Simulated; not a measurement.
**What isotropic strain +0.75 % does to GaCuSe2**

Base system: GaCuSe₂ in the chalcopyrite structure (space group I-42d, No. 122; a = 5.672 Å, c = 11.263 Å).

Perturbation: the cell is scaled by 1.0075 in all directions; the atoms relax in the strained cell.

The values are results of Kohn–Sham DFT with the PBE functional, run with PAW and 420 eV plane waves, scalar-relativistic without spin-orbit coupling, not measurements. k-mesh 8×8×8 (Γ-centred); smearing 0.05 eV (Fermi–Dirac).

```csv
quantity,base,changed,shift
volume per atom,22.64 Å³,23.16 Å³,+0.513 Å³
space group,I-42d (No. 122),I-42d (No. 122),–
shortest interatomic distance,243.0 pm,245.0 pm,+2.0 pm
energy relative to the base (free energy F),0 meV/atom,+2.1 meV/atom,+2.1 meV/atom
"pressure (mean of the normal stresses, compression positive)",0.0 GPa,-1.3 GPa,-1.3 GPa
band gap,close to zero,not resolved,–
```

Final structure:

```yaml
crystal:
  lattice:
    - [-2.85715, 2.85715, 5.67355]
    - [2.85715, -2.85715, 5.67355]
    - [2.85715, 2.85715, -5.67355]
  atoms:
    - { symbol: Ga, position: [0.50000, 0.50000, 0.00000] }
    - { symbol: Ga, position: [0.25000, 0.75000, 0.50000] }
    - { symbol: Cu, position: [0.00000, 0.00000, 0.00000] }
    - { symbol: Cu, position: [0.75000, 0.25000, 0.50000] }
    - { symbol: Se, position: [0.87500, 0.88077, 0.50577] }
    - { symbol: Se, position: [0.11923, 0.62500, 0.99423] }
    - { symbol: Se, position: [0.37500, 0.36923, 0.49423] }
    - { symbol: Se, position: [0.63077, 0.12500, 0.00577] }
```

No phonon test of stability was made. The final runs are not spin-polarised. The near-zero gap is a failure of PBE: real CuGaSe₂ is a semiconductor with a clear gap. In the strained cell the lowest empty band at Γ curves downwards in the plane, so Γ is not its minimum and no gap is given.
